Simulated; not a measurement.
SiS2: biaxial strain +1.08 %, plane normal [001], relaxed out of plane

The reference is SiS2 (space group Ibam, No. 72; a = 5.8031 Å, b = 9.8918 Å, c = 5.5455 Å; made of chains). Axes: x, y, z lie along a, b, c of the conventional cell.

Modification: tensile biaxial strain of 1.08 % in the plane normal to [001], as in epitaxy on a mismatched substrate; the out-of-plane cell vector and the atoms relax.

Level of theory: r2SCAN, PAW, cutoff 500 eV, scalar-relativistic without spin-orbit coupling. k-mesh 8×8×8 (Γ-centred); smearing 0.05 eV (Fermi–Dirac).

| quantity | base | changed | shift |
|---|---|---|---|
| volume per atom | 26.53 Å³ | 27.10 Å³ | +0.57 Å³ |
| space group | Ibam (No. 72) | Ibam (No. 72) | – |
| shortest interatomic distance | 2.134 Å | 2.134 Å | 0.000 Å |
| energy relative to the base (free energy F) | 0 meV/atom | +0.2 meV/atom | +0.2 meV/atom |
| pressure (mean of the normal stresses, compression positive) | 0.00 GPa | -0.07 GPa | -0.075 GPa |
| band gap | 3.31 eV | 3.33 eV | +0.029 eV |
| gap character | indirect, Σ₀–Γ (22 % along) → k = (3/8, 3/8, -3/8) in the run's primitive reciprocal basis | indirect, Σ₀–Γ (22 % along) → k = (1/4, 0, 3/8) in the run's primitive reciprocal basis | – |
| smallest direct gap | 3.61 eV | 3.64 eV | +0.035 eV |
| out-of-plane strain | – | -0.02 % | – |
| ratio −ε⊥/ε∥ | – | 0.02 | – |
| mean in-plane stress (compression positive) | – | -0.1 GPa | – |

A biaxial case was relaxed in a doubled cell and then solved in the primitive one. Stability against distortions was not tested. No dispersion term is included, though the crystal is made of layers, chains or molecules, so its spacings can come out too wide.
